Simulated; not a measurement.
The parent structure is GaN in the wurtzite structure (space group P6_3mc, No. 186; a = 3.183 Å, c = 5.184 Å). Axes: x lies along a and z along c of the hexagonal cell.

Method: plane-wave PAW DFT at the r2SCAN level (unnamed code 500 eV), spin-orbit coupling left out, earlier PAW set.

For the base:

Pressure: 0.00 GPa
Valence-band top at Γ: 0.00, 0.00, -0.04 eV
Band gap: 2.35 eV
Electron mass: 0.17 mₑ along c, 0.19 mₑ across (at Γ)

One thing is altered: the cell is stretched by 0.16 % along y with no lateral relaxation; the atoms relax in the strained cell.

Q: How does this affect the pressure?

A: The pressure (mean of the normal stresses, compression positive) goes from zero to -0.31 GPa.

Q: What happens to the valence-band top at Γ?

A: The valence-band top at Γ (three highest levels, from the VBM) goes from 0.00, 0.00, -0.04 eV to 0.00, -0.01, -0.04 eV.

Q: Predict the new band gap.

A: The band gap decreases by 0.01 eV to 2.34 eV.

Q: How does this affect the electron mass?

A: The electron mass goes from 0.17 mₑ along c, 0.19 mₑ across (at Γ) to 0.17 mₑ along z, 0.19 mₑ across (at Γ).

Effective masses come from finite differences of ±0.01 Å⁻¹. Whether these cells are dynamically stable was not tested.
